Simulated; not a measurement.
The reference is V$_{2}$O$_{3}$ in the corundum structure (space group R-3c, No. 167; a = 4.7753 Å, c = 14.2334 Å (hexagonal axes); ferromagnetic).

Structures relaxed with PBEsol, no spin-orbit coupling, earlier PAW set.

Base:

Simulated powder pattern, Cu Kα1, λ = 1.54056 Å (kinematic, ideal powder, no thermal factors, no anomalous dispersion; the 10 strongest lines at most, above 2 %, up to 2θ = 90°):

| 2θ (°) | I/Imax (%) | hkl |
|---|---|---|
| 24.88 | 71 | (012) |
| 33.19 | 63 | (104) |
| 37.64 | 65 | (110) |
| 42.34 | 27 | (113) |
| 45.65 | 10 | (202) |
| 51.04 | 19 | (024) |
| 54.48 | 100 | (116) |
| 65.13 | 16 | (214) |
| 67.94 | 33 | (300) |
| 69.83 | 10 | (1 0 10) |

It is then changed as follows: Si takes the place of V on all its sites; the structure is relaxed again.

**Question.** Predict the new powder pattern.

**Answer.** 
Simulated powder pattern, Cu Kα1, λ = 1.54056 Å (kinematic, ideal powder, no thermal factors, no anomalous dispersion; the 10 strongest lines at most, above 2 %, up to 2θ = 90°):

```csv
2θ (°),d (Å),I/Imax (%),hkl
33.96,2.638,38,(110)
35.71,2.512,100,(012)
42.29,2.136,40,(021)
57.70,1.596,17,(113)
60.77,1.523,7.8,(300)
61.91,1.498,35,(122)
71.47,1.319,22,(220)
75.64,1.256,14,(024)
78.86,1.213,6.2,(303)
82.54,1.168,15,(312)
```

The indices refer to each structure's own conventional cell; one index is shown for lines that coincide. The space group is now R-3m (No. 166).

The ferromagnetic state of V2O3 is the one reached from starting moments of 2 μB per V; it ended in a low-moment state with about 0.8 μB on each V, well below the 2 μB expected of high-spin V3+. Its cell and powder pattern belong to that state and can differ from the real material's, as can the magnetic order. Si2O3 was run without spin polarisation. No phonon test of stability was made. As relaxed here, Si2O3 is a hypothetical phase, not in the database extracts checked. No Hubbard U is applied, and for V2O3 correlation can decide whether it is a metal.
